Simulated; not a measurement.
```yaml
crystal:
  lattice:
    - [4.69647, 0.00000, 0.00000]
    - [0.00000, 6.62475, 0.00000]
    - [0.00000, 0.00000, 18.78085]
  atoms:
    - { symbol: In, position: [0.00000, 0.00592, 0.00470] }
    - { symbol: Sb, position: [0.50000, 0.25132, 0.99788] }
    - { symbol: In, position: [0.50000, 0.49022, 0.12469] }
    - { symbol: Sb, position: [0.00000, 0.74087, 0.12534] }
    - { symbol: In, position: [0.00000, 0.99302, 0.24988] }
    - { symbol: Sb, position: [0.50000, 0.24355, 0.25046] }
    - { symbol: In, position: [0.50000, 0.49302, 0.37552] }
    - { symbol: Sb, position: [0.00000, 0.74355, 0.37495] }
    - { symbol: In, position: [0.00000, 0.99022, 0.50071] }
    - { symbol: Sb, position: [0.50000, 0.24087, 0.50006] }
    - { symbol: In, position: [0.50000, 0.50592, 0.62070] }
    - { symbol: Sb, position: [0.00000, 0.75132, 0.62752] }
    - { symbol: Cd, position: [0.00000, 0.00997, 0.74733] }
    - { symbol: Te, position: [0.50000, 0.26513, 0.75028] }
    - { symbol: Cd, position: [0.50000, 0.50997, 0.87808] }
    - { symbol: Te, position: [0.00000, 0.76513, 0.87512] }
```

These are PBE (plane waves to 420 eV, PAW) values and carry that method's errors. No spin–orbit coupling; with elements this heavy it can move edges by tenths of an eV. Its k-point mesh 7×5×2, Fermi–Dirac width 0.01 eV.

**Question.** This cell holds two materials in layers. Name them, and give its gap.

**Answer.** A (110) superlattice of 6 layers of InSb and 2 of CdTe (both in the zinc blende type), in-plane lattice that of InSb; the cell holds In6Sb6Cd2Te2; the substrate's cell, relaxed on its own mesh, departs from cubic by 0.3 %.
- strain of bulk CdTe held on this lattice, in plane and along the normal = +0.37 and +0.11 %, then -0.18 %
- PBE gap of the superlattice over the mesh and listed points off it = under 0.05 eV
